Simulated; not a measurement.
## Response to strain in Mg2Ge

Base system: Mg₂Ge in the anti-fluorite structure (space group Fm-3m, No. 225; a = 6.286 Å). Axes: x, y, z lie along the cube axes.

Strains are applied to the cell and any free atomic positions relax; under biaxial strain the out-of-plane vector relaxes too.

The values are results of an electronic-structure code, LDA, PAW, cutoff 420 eV, no spin-orbit coupling, not measurements.

Notes on the quantities. pressure: mean of the normal stresses, compression positive; energy relative to the base: free energy F.

| case | pressure | volume per atom | band gap | energy relative to the base |
|---|---|---|---|---|
| base | 0.0 GPa | 20.70 Å³ | 0.10 eV | 0 meV/atom |
| biaxial strain −2.08 %, plane normal [111], relaxed out of plane | 2.0 GPa | 20.04 Å³ | zero | +7.8 meV/atom |
| biaxial strain −1.67 %, plane normal [111], relaxed out of plane | 1.6 GPa | 20.17 Å³ | zero | +5.0 meV/atom |
| biaxial strain −0.42 %, plane normal [111], relaxed out of plane | 0.37 GPa | 20.57 Å³ | 0.08 eV | +0.3 meV/atom |
| biaxial strain +0.42 %, plane normal [111], relaxed out of plane | -0.36 GPa | 20.84 Å³ | 0.08 eV | +0.3 meV/atom |
| biaxial strain +0.83 %, plane normal [111], relaxed out of plane | -0.71 GPa | 20.98 Å³ | 0.06 eV | +1.2 meV/atom |
| biaxial strain +1.25 %, plane normal [111], relaxed out of plane | -1.0 GPa | 21.11 Å³ | zero | +2.6 meV/atom |
| biaxial strain +1.67 %, plane normal [111], relaxed out of plane | -1.4 GPa | 21.25 Å³ | zero | +4.6 meV/atom |
| biaxial strain +2.08 %, plane normal [111], relaxed out of plane | -1.7 GPa | 21.39 Å³ | zero | +7.0 meV/atom |
| biaxial strain +2.50 %, plane normal [111], relaxed out of plane | -2.0 GPa | 21.53 Å³ | zero | +10 meV/atom |

Stability against distortions was not tested. The final runs are not spin-polarised. Gaps under 0.05 eV, about the width of the smearing, are given as zero. The zero or small gap of Mg2Ge can change with the level of theory.
